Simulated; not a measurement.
Adsorption energy and surface dipole of H2 on the 1x1 (001) (indexed on the two-atom tetragonal cell) surface of TiAl (cut with top plane Al), one in a 2x2 cell, started at the site 'bridge Al-Al (span 2.8 Å)', worked from the runs' numbers; total energies count from the potentials' own zero.

Calculation: PBE with D3(BJ) dispersion (plane waves to 420 eV, PAW).

Set-up: 22 atoms, 7.9 Å thick at the start under the adsorbate (thin: gaps and levels are the slab's own); mesh 5x5x1; 0.1 eV smearing; dipole correction on; 8 atoms held, the rest relaxed; held to the start's symmetry, so lower structures may exist; no spin, no spin-orbit, no U. At the end no host atom lies within bonding distance. In D3-corrected PBE it is, or lies within 0.03 eV of, the lowest of the starts that converged.

```csv
quantity,value
slab with the adsorbate,-26487.884 eV
"clean slab, same cell and mesh",-26456.100 eV
"reference, H2(g)",-31.747 eV
area of the cell,31.93 Å²
change of the step from the bottom to the top vacuum level,-0.079 eV
```

What is the adsorption energy against this reference?

E(slab + adsorbate) − E(slab) − E(reference) = -0.04 eV, so in this state the adsorbate is more stable than in the reference, at a coverage of 3.13 a nm².
